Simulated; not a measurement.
System: K vacancy in KF (Fm-3m) (charge state -1). All values below come from PBE, PAW (plane waves to 420 eV).

Settings: 64 host sites, the relaxed PBE lattice, the Γ point alone, smearing 0.01 eV, spin-restricted, no image-charge correction. Static, classical nuclei. The charge state is imposed; whether it is stable for some Fermi level was not computed. Forms of the defect that were not tried may lie lower.

Barriers: single points on a 2×2×2 k-point mesh shifted by half a step at the bands' geometries.

Relaxed starting cell (atoms counted from 1):

```yaml
crystal:
  lattice:
    - [10.84120, 0.00000, 0.00000]
    - [0.00000, 10.84120, 0.00000]
    - [0.00000, 0.00000, 10.84120]
  atoms:
    - { symbol: K, position: [0.99995, 0.99976, 0.50064] }
    - { symbol: K, position: [0.00002, 0.49983, 0.00076] }
    - { symbol: K, position: [0.99990, 0.49985, 0.50073] }
    - { symbol: K, position: [0.49989, 0.00001, 0.00072] }
    - { symbol: K, position: [0.50001, 0.99984, 0.50077] }
    - { symbol: K, position: [0.50003, 0.49997, 0.00063] }
    - { symbol: K, position: [0.49989, 0.49983, 0.50064] }
    - { symbol: F, position: [0.26599, 0.99996, 0.00073] }
    - { symbol: F, position: [0.25216, 0.99982, 0.50075] }
    - { symbol: F, position: [0.25216, 0.49994, 0.00070] }
    - { symbol: F, position: [0.25087, 0.49983, 0.50070] }
    - { symbol: F, position: [0.73370, 0.99995, 0.00074] }
    - { symbol: F, position: [0.74790, 0.99985, 0.50075] }
    - { symbol: F, position: [0.74791, 0.49995, 0.00069] }
    - { symbol: F, position: [0.74889, 0.49985, 0.50068] }
    - { symbol: K, position: [0.00002, 0.24324, 0.24418] }
    - { symbol: K, position: [0.99994, 0.24328, 0.75727] }
    - { symbol: K, position: [0.00008, 0.75636, 0.24417] }
    - { symbol: K, position: [0.00005, 0.75639, 0.75731] }
    - { symbol: K, position: [0.50002, 0.24839, 0.24914] }
    - { symbol: K, position: [0.49994, 0.24830, 0.75221] }
    - { symbol: K, position: [0.50007, 0.75150, 0.24914] }
    - { symbol: K, position: [0.50004, 0.75139, 0.75226] }
    - { symbol: F, position: [0.25049, 0.25033, 0.25103] }
    - { symbol: F, position: [0.25042, 0.25032, 0.75014] }
    - { symbol: F, position: [0.25055, 0.74941, 0.25119] }
    - { symbol: F, position: [0.25050, 0.74940, 0.75027] }
    - { symbol: F, position: [0.74958, 0.25042, 0.25114] }
    - { symbol: F, position: [0.74948, 0.25030, 0.75024] }
    - { symbol: F, position: [0.74964, 0.74951, 0.25114] }
    - { symbol: F, position: [0.74961, 0.74941, 0.75023] }
    - { symbol: K, position: [0.24353, 0.99986, 0.24420] }
    - { symbol: K, position: [0.24340, 0.99987, 0.75725] }
    - { symbol: K, position: [0.24848, 0.49988, 0.24916] }
    - { symbol: K, position: [0.24846, 0.49984, 0.75225] }
    - { symbol: K, position: [0.75658, 0.99993, 0.24416] }
    - { symbol: K, position: [0.75655, 0.99985, 0.75731] }
    - { symbol: K, position: [0.75155, 0.49994, 0.24914] }
    - { symbol: K, position: [0.75158, 0.49984, 0.75225] }
    - { symbol: F, position: [0.00008, 0.99982, 0.26673] }
    - { symbol: F, position: [0.99998, 0.99984, 0.73447] }
    - { symbol: F, position: [0.00002, 0.49980, 0.25286] }
    - { symbol: F, position: [0.00003, 0.49995, 0.74860] }
    - { symbol: F, position: [0.50011, 0.99995, 0.25291] }
    - { symbol: F, position: [0.50002, 0.99983, 0.74864] }
    - { symbol: F, position: [0.50002, 0.49995, 0.25162] }
    - { symbol: F, position: [0.50004, 0.49984, 0.74965] }
    - { symbol: K, position: [0.24339, 0.24339, 0.00061] }
    - { symbol: K, position: [0.24828, 0.24826, 0.50060] }
    - { symbol: K, position: [0.24351, 0.75648, 0.00072] }
    - { symbol: K, position: [0.24842, 0.75138, 0.50072] }
    - { symbol: K, position: [0.75649, 0.24339, 0.00070] }
    - { symbol: K, position: [0.75144, 0.24829, 0.50069] }
    - { symbol: K, position: [0.75660, 0.75651, 0.00068] }
    - { symbol: K, position: [0.75149, 0.75138, 0.50068] }
    - { symbol: F, position: [0.99995, 0.26598, 0.00073] }
    - { symbol: F, position: [0.99985, 0.25198, 0.50069] }
    - { symbol: F, position: [0.00008, 0.73361, 0.00076] }
    - { symbol: F, position: [0.99996, 0.74772, 0.50072] }
    - { symbol: F, position: [0.49993, 0.25211, 0.00066] }
    - { symbol: F, position: [0.49985, 0.25082, 0.50066] }
    - { symbol: F, position: [0.50010, 0.74786, 0.00071] }
    - { symbol: F, position: [0.49996, 0.74884, 0.50069] }
```
Cell charge -1.

End state 1 differs by these moves (Å; atoms that move under 0.08 Å are left out):

| atom | element | Δx | Δy | Δz |
|---|---|---|---|---|
| 1 | K | 0.00 | 0.08 | -0.07 |
| 2 | K | 0.00 | -0.07 | 0.07 |
| 3 | K | 0.00 | -0.07 | -0.07 |
| 8 | F | -0.17 | 0.00 | 0.00 |
| 12 | F | 0.17 | 0.00 | 0.00 |
| 16 | K | 0.00 | -2.56 | -2.57 |
| 17 | K | 0.00 | 0.07 | -0.07 |
| 18 | K | 0.00 | -0.07 | 0.07 |
| 19 | K | 0.00 | -0.07 | -0.07 |
| 24 | F | 0.17 | 0.00 | 0.00 |
| 28 | F | -0.17 | 0.00 | 0.00 |
| 32 | K | 0.00 | 0.08 | 0.07 |
| 33 | K | 0.05 | 0.02 | -0.07 |
| 34 | K | -0.05 | -0.07 | 0.02 |
| 36 | K | 0.00 | 0.08 | 0.07 |
| 37 | K | -0.05 | 0.02 | -0.07 |
| 38 | K | 0.06 | -0.07 | 0.02 |
| 40 | F | 0.00 | -0.17 | -0.17 |
| 41 | F | 0.00 | -0.02 | 0.18 |
| 42 | F | 0.00 | 0.18 | -0.02 |
| 48 | K | 0.00 | 0.07 | 0.08 |
| 49 | K | -0.05 | 0.02 | -0.07 |
| 50 | K | 0.05 | -0.07 | 0.02 |
| 52 | K | 0.00 | 0.07 | 0.07 |
| 53 | K | 0.06 | 0.02 | -0.07 |
| 54 | K | -0.05 | -0.07 | 0.02 |
| 56 | F | 0.00 | -0.17 | -0.17 |
| 57 | F | 0.00 | -0.02 | 0.18 |
| 58 | F | 0.00 | 0.18 | -0.02 |

**Question.** What is the computed forward and backward barriers to end state 1 (PBE, PAW)?

**Answer.** forward 0.70 eV, backward 0.70 eV; at the saddle point atom 16 has neighbours 2 F at 2.39 Å. The saddle point's order was not checked, and it lies on a symmetry element of the cell, where a band can be held.
